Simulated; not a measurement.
Cell and atoms of amorphous Be24Al16O48:

```
CELL_PARAMETERS angstrom
      9.46484     0.00000     0.00000
      0.00000     9.46484     0.00000
      0.00000     0.00000     9.46484
ATOMIC_POSITIONS crystal
  Be 0.08403 0.31539 0.05913
  Be 0.31053 0.14718 0.55781
  Be 0.23306 0.28358 0.28148
  Be 0.41060 0.50209 0.32989
  Be 0.71546 0.77679 0.22417
  Be 0.37127 0.84852 0.61363
  Be 0.40244 0.80303 0.16561
  Be 0.81379 0.10445 0.70250
  Be 0.45807 0.13872 0.33148
  Be 0.68079 0.02573 0.87123
  Be 0.40136 0.06101 0.85031
  Be 0.90236 0.33144 0.58112
  Be 0.16343 0.06276 0.03878
  Be 0.57861 0.28001 0.79412
  Be 0.64982 0.73116 0.51395
  Be 0.01009 0.55430 0.20507
  Be 0.90777 0.90673 0.65351
  Be 0.75936 0.26617 0.05310
  Be 0.06730 0.60979 0.79266
  Be 0.08955 0.89402 0.52936
  Be 0.70009 0.44494 0.26369
  Be 0.23450 0.82323 0.87528
  Be 0.95800 0.38283 0.37684
  Be 0.20341 0.04011 0.29336
  Al 0.91525 0.36022 0.86491
  Al 0.31127 0.37591 0.81009
  Al 0.17662 0.43627 0.54909
  Al 0.93915 0.94085 0.21439
  Al 0.72340 0.55795 0.79542
  Al 0.29170 0.55784 0.09188
  Al 0.22159 0.76691 0.33728
  Al 0.48586 0.76914 0.89262
  Al 0.11952 0.14051 0.76085
  Al 0.46857 0.30865 0.07715
  Al 0.57509 0.02110 0.59544
  Al 0.76395 0.11164 0.41082
  Al 0.91350 0.64709 0.44041
  Al 0.52049 0.48203 0.55206
  Al 0.93402 0.84838 0.95018
  Al 0.61212 0.01327 0.11807
  O  0.22071 0.25694 0.64097
  O  0.77468 0.02462 0.25141
  O  0.38575 0.45958 0.96649
  O  0.35689 0.38512 0.21938
  O  0.53840 0.84126 0.55640
  O  0.48370 0.13560 0.17329
  O  0.64931 0.36031 0.13215
  O  0.34371 0.50472 0.48655
  O  0.92383 0.23493 0.71576
  O  0.24319 0.82823 0.50889
  O  0.18777 0.51147 0.72931
  O  0.05888 0.67363 0.31261
  O  0.07954 0.75550 0.87329
  O  0.11374 0.49203 0.09611
  O  0.39369 0.04467 0.65743
  O  0.74923 0.73145 0.38104
  O  0.85107 0.79353 0.11907
  O  0.78969 0.00714 0.56420
  O  0.17008 0.18279 0.15584
  O  0.86959 0.49326 0.28058
  O  0.57801 0.47775 0.37161
  O  0.05677 0.00047 0.65560
  O  0.12870 0.28622 0.89162
  O  0.96887 0.47830 0.53850
  O  0.71996 0.11388 0.00328
  O  0.65158 0.13051 0.73664
  O  0.23608 0.01953 0.89180
  O  0.33858 0.74193 0.01469
  O  0.52983 0.95512 0.91512
  O  0.96236 0.77527 0.57003
  O  0.30403 0.14615 0.39129
  O  0.85132 0.26851 0.44130
  O  0.56909 0.83768 0.17505
  O  0.44026 0.22100 0.89755
  O  0.66325 0.59370 0.61547
  O  0.91624 0.30692 0.04269
  O  0.83105 0.93794 0.81337
  O  0.02217 0.98189 0.05189
  O  0.47953 0.37405 0.69459
  O  0.91536 0.54315 0.81716
  O  0.35287 0.65089 0.25442
  O  0.35290 0.78404 0.76221
  O  0.71462 0.37381 0.84293
  O  0.05767 0.96970 0.35678
  O  0.64121 0.67857 0.89975
  O  0.12173 0.36032 0.37557
  O  0.57853 0.13033 0.44038
  O  0.28392 0.90878 0.22632
```

Methods: PBE, scalar-relativistic without spin-orbit coupling; r2SCAN, scalar-relativistic without spin-orbit coupling; HSE06, scalar-relativistic without spin-orbit coupling. Neutral PBE cell, which sets pressure and energy (the geometry was relaxed at the zone centre): sampling: a 2×2×2 Γ-centred mesh; Fermi-Dirac width 0.02 eV; no spin polarisation. Exact exchange is cut at the faces of this 9 Å cell, which leaves hybrid gaps a finite-size error.

A CHGNet melt-quench gave the starting glass, which DFT then relaxed. O atoms were pushed apart under 1.9 Å during the dynamics, to hinder bonds among them. The hot cell started wider than the set density and was brought back towards it in steps. It is the lowest in DFT energy of 2 quenches. It is a model cell: composition and starting density were chosen by hand, and all elements were melted together. No dispersion term was used. Its density started from a set value of 2.78 and ended at 2.77 g/cm³. The simulated quench (nominally 340 K/ps over its main leg) is rapid and tends to freeze in more defects than a deposited or slowly cooled glass has. One small periodic cell is one sample of the glass; other quenches scatter about these values. The volume was free in the relaxation, at fixed shape.

**Question.** Give the spacing of the highest filled and lowest empty levels, and the stress left in the cell.

**Answer.** 
```yaml
Pressure on a 2×2×2 Γ-centred mesh: 0.01 GPa
Largest force and stress component on that mesh (the relaxation ran on the zone centre alone, and the fixed cubic shape leaves anisotropic stress): 0.03 eV/Å and 3.0 GPa
Level gap on a 2×2×2 Γ-centred mesh (PBE): 4.13 eV
Level gap at the zone centre (PBE): 4.17 eV
Level gap at the zone centre (r2SCAN): 4.78 eV
Level gap at the zone centre (HSE06): 5.89 eV
Distance between the nearest levels spread over more than a fifth of the atoms or a third of the atoms of their main element (six at least) (PBE, zone centre): 4.52 eV
```

**Question.** At PBE and the zone centre, how localised are the states just below and above the Fermi level (participation number: the atoms over which a state spreads)?

**Answer.** The highest filled state is spread over 4.0 atoms' worth, largest on O51, with weights by element (charge in smoothed Voronoi cells) O 0.93, Be 0.04, Al 0.03. The lowest empty state is spread over 68.7 atoms' worth, largest on Be12, with weights by element (charge in smoothed Voronoi cells) O 0.55, Al 0.25, Be 0.20.

At PBE the levels at the filled edge of the gap are localised (band-tail or defect states), and the nearest spread-out levels lie 4.5 eV apart at the zone centre.

Neighbours within Be-Be 2.11 Å, Be-Al 2.39 Å, Be-O 2.06 Å, Al-Al 2.66 Å, Al-O 2.30 Å, O-O 1.58 Å count as bonded. Two cations that share two anions don't count as bonded, nor two that share one unless they lie closer than Be-Be 2.05 Å, Be-Al 2.32 Å, Al-Al 2.59 Å.
